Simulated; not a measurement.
RbO2 (I4/mmm, No. 139; cell taken from a computed entry) was calculated with PBE-D3(BJ) (PAW).

Run with plane-wave cutoff 500 eV, 14×14×14 k mesh, Fermi–Dirac smearing 0.05 eV, spin-polarised start, scalar-relativistic PAW data made under PBE.

Computed at the level's own relaxed cell.

**Question.** Predict the equilibrium volume per atom, equilibrium lattice constant a and c axis length.

**Answer.** 
* **equilibrium volume per atom**: 19.85 Å³/atom
* **equilibrium lattice constant a**: 4.135 Å
* **c axis length**: 6.965 Å

Note: the magnetic order was assumed, not searched for or taken from measurement; the relaxation could not lower the start's symmetry, so the cell can be a saddle point above a distorted one.

Static lattice: no zero-point or thermal effects.
